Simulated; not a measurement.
# Amorphous hafnium silicate (Hf$_{10}$Si$_{10}$O$_{40}$)

The cell was made by melting and quenching with the CHGNet potential and then relaxed with DFT. O atoms were pushed apart under 1.9 Å during the dynamics, to hinder bonds among them. It is a model cell: composition and starting density were chosen by hand, and all elements were melted together. No dispersion term was used.

Methods: PBE; HSE06. Geometry, pressure, stress and energy are those of the PBE run. Its sampling: a 2×2×2 Γ-centred mesh; Fermi-Dirac width 0.02 eV; no spin polarisation. Other functionals are single points at the zone centre (r2SCAN at 500 eV; exact exchange cut at the cell's faces), free to take moments where seeds were set. At PBE the levels at the filled edge of the gap are localised (band-tail or defect states).

```yaml
number_of_atoms_in_the_cell: 60
Density (volume relaxed, without dispersion): 5.38 g/cm^3
volume_per_atom: 13.93 Å^3
Pressure on a 2×2×2 Γ-centred mesh: 0.02 GPa
Largest force and stress component on that mesh (the relaxation ran on the zone centre alone): 0.10 eV/Å and 1.2 GPa
Energy relative to HfSiO4 (I4_1/amd) (lowest mix at this level among the phases computed, not always the ambient ones): 0.187 eV/atom
Level gap on a 2×2×2 Γ-centred mesh (PBE): 4.35 eV
Level gap at the zone centre (PBE): 4.38 eV
Level gap at the zone centre (HSE06): 6.01 eV
```

Bonds are counted up to Hf-Hf 3.34 Å, Hf-Si 2.89 Å, Hf-O 2.60 Å, Si-Si 2.60 Å, Si-O 1.92 Å, O-O 1.58 Å. Two cations that share two anions don't count as bonded, nor two that share one unless they lie closer than Hf-Hf 3.25 Å, Hf-Si 2.81 Å, Si-Si 2.38 Å.

```yaml
Mean coordination of Hf by anions: 5.60 (4 with 5, 6 with 6)
Mean coordination of Si by anions: 4.00 (10 with 4)
Mean coordination of O: 2.40 (24 with 2, 16 with 3)
Mean Hf-O bond: 2.115 Å (spread 0.132 Å, 56 counted)
Mean Si-O bond: 1.641 Å (spread 0.029 Å, 40 counted)
```

Its density started from a set value of 5.59 g/cm³. The simulated quench (nominally 630 K/ps over its main leg) is rapid and tends to freeze in more defects than a deposited or slowly cooled glass has. One small periodic cell is one sample of the glass; other quenches scatter about these values. The volume was free in the relaxation, at fixed shape. Stress components on the final sampling reach 1.2 GPa.
